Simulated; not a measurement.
# GaP: Ag on a Ga site

The parent structure is an 8-atom supercell of GaP in the zinc blende structure (space group F-43m, No. 216; a = 5.506 Å) at its relaxed geometry.

It is then changed as follows: a neutral Ag on a Ga site, atoms relaxed at fixed cell, starting from a slightly rattled geometry.

Method: PBE, PAW, 420 eV (without spin-orbit coupling), earlier PAW set. Γ-centred 5×5×5 mesh, Fermi–Dirac width 0.01 eV.

```json
[
 {"quantity": "pressure", "base": "0.0 GPa", "changed": "1.6 GPa", "shift": "+1.6 GPa"},
 {"quantity": "largest displacement of a host atom from its site in the perfect cell", "base": "–", "changed": "0.04 Å", "shift": "–"},
 {"quantity": "mean distance from the defect site to its nearest host atoms", "base": "2.38 Å", "changed": "2.43 Å", "shift": "+0.043 Å"}
]
```

Final structure:

```xyz
8
Lattice="-5.5064 0.0000 0.0000 0.0000 0.0000 5.5064 0.0000 5.5064 0.0000" Properties=species:S:1:pos:R:3 pbc="T T T"
P     -1.4020     4.0977     4.1115
P     -4.1055     1.3944     4.1108
P     -4.1076     4.0996     1.4065
P     -1.4033     1.3953     1.4079
Ag    -0.0026    -0.0049     0.0058
Ga    -2.7552     2.7475     0.0066
Ga    -2.7534    -0.0081     2.7593
Ga    -0.0003     2.7463     2.7591
```

Other magnetic orders, which the real material may have, were not ruled out. In so small a cell the defect repeats every few ångströms: this is an ordered compound, not a dilute defect. The mesh was chosen for an insulator and is coarse for the gapless case. Seeded moments were not kept for Ag on a Ga site. The defect cell is spin-polarised and ends with 0.0 μB.
